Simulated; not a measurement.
**SiO2: element substitutions**

Consider a hypothetical form of SiO2 in the CdI2 type structure (space group P-3m1, No. 164; a = 2.670 Å, c = 4.509 Å).

Each row replaces one element on all its sites; cell and atoms are relaxed.

Method: PBEsol-D3(BJ)/PAW, without spin-orbit coupling.

Candidates:
(a) O → Te
(b) Si → Mn
(c) Si → Pb

Base values:

| Quantity | Result |
|---|---|
| Band gap | 6.28 eV |

Q: Order them by band gap, highest first.

A: (b) Si → Mn (0.63 eV), (c) Si → Pb (0.22 eV), (a) O → Te (zero)

With Pb and Te present, leaving out spin-orbit coupling can shift gaps and masses markedly. Swap products start from the parent's structure and symmetry; they can be hypothetical, and stability was not tested. No Hubbard U is applied, and the spin state is the run's own (MnO2 ferromagnetic); the real compound may be an antiferromagnetic insulator. The gap of MnO2 joins edges of opposite spin (a spin-flip gap); the other cells were run without spin polarisation. A zero or small gap at this level can be the functional's error rather than a property of the material.
